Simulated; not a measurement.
## Effective masses and thermopower of AlSb under load (space group Imm2)

Input:

```
AlSb
1.0
    0.03930     3.12557     3.05334
    3.12557     0.03930     3.05334
    3.16488     3.16488     0.00000
Al Sb
1 1
Direct
  0.99817   0.99817   0.00183
  0.75183   0.75183   0.74817
```

All values below come from r2SCAN with spin-orbit coupling, rigid bands (plane waves, PAW). Condition of this run: uniaxial stress along [110] of -2 GPa (compression positive) (the target of the relaxation). How the cell was made: cell and atoms relaxed with r2SCAN, then loaded as said.

```json
{
  "band_gap": "1.09 eV",
  "electron conductivity mass (300 K, dilute)": "0.25 (x), 0.25 (y), 2.5 (z) mₑ",
  "hole conductivity mass (300 K, dilute)": "0.33 (x), 0.33 (y), 0.30 (z) mₑ",
  "effective density of states N_c (300 K)": "2.0e19 cm⁻³",
  "effective density of states N_v (300 K)": "4.3e18 cm⁻³",
  "density_of_states_mass_electrons": "0.85 mₑ",
  "density_of_states_mass_holes": "0.31 mₑ",
  "Seebeck coefficient, n-type 1e19 cm⁻³, 300 K": "-266 μV/K",
  "Seebeck coefficient, p-type 1e19 cm⁻³, 300 K": "189 μV/K",
  "best p-type power factor at 300 K for τ = 10 fs (best axis; densities from 1e16 to 1e21 cm⁻³ tried, whether or not they can be reached)": "5.1 μW/(cm·K²) at 3e20 cm⁻³"
}
```

Rigid bands; masses and Seebeck coefficients take one relaxation time τ for all states and one kind of carrier; polarons and phonon drag are left out.
